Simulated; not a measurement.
All values below come from PBE (plane waves to 420 eV, PAW).

Plane-averaged electrostatic potential energy along the normal, in eV from the Fermi level, for H on the 1x1 (111) surface of fcc Pd, one in a 1x1 cell, started at the site 'hollow Pd-Pd-Pd over Pd at depth 2.3 Å':

```tsv
z (Å)	V (eV)
5.20	5.19
5.49	5.19
5.78	5.18
6.07	5.18
6.36	5.18
6.64	5.17
6.93	5.15
7.22	5.10
7.51	5.00
7.80	4.79
8.09	4.31
8.38	3.23
8.67	0.60
8.96	-5.77
9.24	-13.13
9.53	-17.71
9.82	-15.57
10.11	-8.82
10.40	-1.76
10.69	1.23
10.98	-0.46
11.27	-6.89
11.56	-14.05
11.84	-17.92
12.13	-15.09
12.42	-8.20
12.71	-1.37
13.00	1.08
13.29	-1.11
13.58	-7.81
13.87	-14.79
14.16	-17.95
14.44	-14.35
14.73	-7.25
15.02	-0.67
15.31	1.43
15.60	-0.48
15.89	-7.03
16.18	-14.34
16.47	-18.37
16.76	-16.01
17.04	-10.64
17.33	-4.97
17.62	0.75
17.91	3.50
18.20	4.57
18.49	5.01
18.78	5.20
19.07	5.28
19.36	5.31
19.64	5.33
19.93	5.33
20.22	5.34
20.51	5.34
20.80	5.34
21.09	5.34
21.38	5.34
21.67	5.34
```

Set-up: 5 atoms, 6.8 Å thick at the start under the adsorbate (thin: gaps and levels are the slab's own); mesh 12x12x1; 0.1 eV smearing; dipole correction on; 2 atoms held, the rest relaxed; held to the start's symmetry, so lower structures may exist; no spin, no spin-orbit, no U, no dispersion correction. At the end it is bonded to 3 Pd. In PBE this state lies 0.06 eV over the lowest of the starts that converged ('hollow Pd-Pd-Pd over Pd at depth 4.5 Å').

The vacuum level lies 5.34 eV above the Fermi level over the top face and 5.19 eV above it under the bottom face.
